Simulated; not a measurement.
# A computed series for PbO2: response to strain

Take PbO$_{2}$ in the rutile structure (space group P4_2/mnm, No. 136; a = 5.082 Å, c = 3.444 Å) as the base. Axes: x, y, z lie along a, b, c of the conventional cell.

Strains are applied to the cell and any free atomic positions relax.

The values are results of PBE (PAW, no SOC), not measurements.

Notes on the quantities. energy relative to the base: free energy F.

| case | energy relative to the base | shortest interatomic distance |
|---|---|---|
| base | 0 meV/atom | 2.207 Å |
| tensor shear ε_xz = +1.67 % | ? | 2.190 Å |
| tensor shear ε_xz = +1.33 % | +1.2 meV/atom | 2.193 Å |
| tensor shear ε_xz = +1.00 % | +0.7 meV/atom | 2.196 Å |
| tensor shear ε_xz = +0.33 % | +0.1 meV/atom | 2.203 Å |
| tensor shear ε_xz = +0.67 % | ? | ? |

Task: Some entries are withheld; estimate them.

Result: 
- tensor shear ε_xz = +1.67 %, energy relative to the base: +1.9 meV/atom
- tensor shear ε_xz = +0.67 %, energy relative to the base: +0.3 meV/atom
- tensor shear ε_xz = +0.67 %, shortest interatomic distance: 2.200 Å

Stability against distortions was not tested. All final runs are without spin polarisation.
